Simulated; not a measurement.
The parent structure is GaN in the wurtzite structure (space group P6_3mc, No. 186; a = 3.1826 Å, c = 5.1853 Å).

Now apply this change: a hydrostatic pressure of 1.8 GPa.

Levels (PAW): PBEsol (420 eV, scalar-relativistic without spin-orbit coupling); r2SCAN (500 eV, scalar-relativistic without spin-orbit coupling); HSE06 (420 eV, without spin-orbit coupling).

At the geometry relaxed with PBEsol, these levels gave the following band gaps, in shuffled order: (a) 1.94 eV, (b) 2.41 eV, (c) 3.26 eV.

Question: Match each gap to its level.

Answer: (a) PBEsol; (b) r2SCAN; (c) HSE06.

Single points use the geometry relaxed with PBEsol. Load acts through the strain it causes; cell and atoms are relaxed under it. Whether these cells are dynamically stable was not tested.
